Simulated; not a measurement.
# AlP: response to strain

Consider AlP in the zinc blende structure (space group F-43m, No. 216).

```yaml
crystal:
  lattice:
    - [0.00000, 2.75388, 2.75388]
    - [2.75388, 0.00000, 2.75388]
    - [2.75388, 2.75388, 0.00000]
  atoms:
    - { symbol: P, position: [0.25000, 0.25000, 0.25000] }
    - { symbol: Al, position: [0.00000, 0.00000, 0.00000] }
```

Cartesian axes are those of the cell as printed.

Strains are applied to the cell and any free atomic positions relax; under biaxial strain the out-of-plane vector relaxes too; under stress the whole cell relaxes.

Calculations: PBE/PAW, spin-orbit coupling left out.

Notes on the quantities. pressure: mean of the normal stresses, compression positive.

```tsv
change	gap character	pressure	shortest interatomic distance	space group
base	indirect, Γ → X	0.0 kbar	2.385 Å	F-43m (No. 216)
biaxial strain −2.27 %, plane normal [001], relaxed out of plane	indirect, Γ → X	20.6 kbar	?	I-4m2 (No. 119)
biaxial strain −2.45 %, plane normal [111], relaxed out of plane	indirect, Γ → F	32.1 kbar	2.350 Å	R3m (No. 160)
biaxial strain −0.96 %, plane normal [111], relaxed out of plane	indirect, Γ → F	12.1 kbar	?	R3m (No. 160)
isotropic strain +1.41 %	indirect, Γ → X	-31.8 kbar	2.419 Å	F-43m (No. 216)
uniaxial strain ε_xx = −5.34 %	indirect, Γ → M	49.5 kbar	2.343 Å	I-4m2 (No. 119)
uniaxial strain ε_yy = −2.10 %	indirect, Γ → M	18.1 kbar	2.368 Å	I-4m2 (No. 119)
tensor shear ε_xz = +1.71 %	indirect, Γ → X	0.1 kbar	2.374 Å	Imm2 (No. 44)
uniaxial stress, 2 GPa tension along z	indirect, Γ → X	–	2.392 Å	I-4m2 (No. 119)
```

Question: What belongs in the blanks?

Answer: 
- biaxial strain −2.27 %, plane normal [001], relaxed out of plane, shortest interatomic distance: 2.367 Å
- biaxial strain −0.96 %, plane normal [111], relaxed out of plane, shortest interatomic distance: 2.371 Å

Stability under load was not tested beyond the relaxation. Labels are those of the standard path for the cell's own space group.
